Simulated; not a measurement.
Consider interstitial C in silicon, neutral cell. The step: several atoms move together, C the farthest; the atom moves 1.41 Å along (-0.05, -0.25, -0.05) of the unit cell; the moving atom starts with neighbours Si at 1.75, 2 Si at 1.82 Å and ends with Si at 1.75, 2 Si at 1.82 Å. DFT values are from the program (plane-wave PAW, 420 eV unless said) in a cell of 64 host sites, spin-restricted, static, with no finite-size correction. The charge state is imposed; whether it is stable for some Fermi level was not computed. Sites that were not tried may lie lower. For the PBE band: the saddle point's order was not checked, and it lies on a symmetry element of the cell, where a band can be held.

```json
[
 {"Level": "CHGNet universal potential (has no charge state), its own band", "Forward barrier (eV)": "0.45", "Cost of the band or of the saddle's single point": "-"},
 {"Level": "PBE, a 2×2×2 k-point mesh shifted by half a step, band relaxed", "Forward barrier (eV)": "0.46", "Cost of the band or of the saddle's single point": "about 70 core-minutes (a rough figure)"},
 {"Level": "PBE, a 3×3×3 k-point mesh shifted by half a step, same geometries", "Forward barrier (eV)": "0.48", "Cost of the band or of the saddle's single point": "around 9 core-minutes (rough)"},
 {"Level": "r2SCAN at 500 eV, a 2×2×2 k-point mesh shifted by half a step, same geometries", "Forward barrier (eV)": "0.61", "Cost of the band or of the saddle's single point": "about 5 core-minutes (a rough figure)"}
]
```

The program is a code for electronic structure.
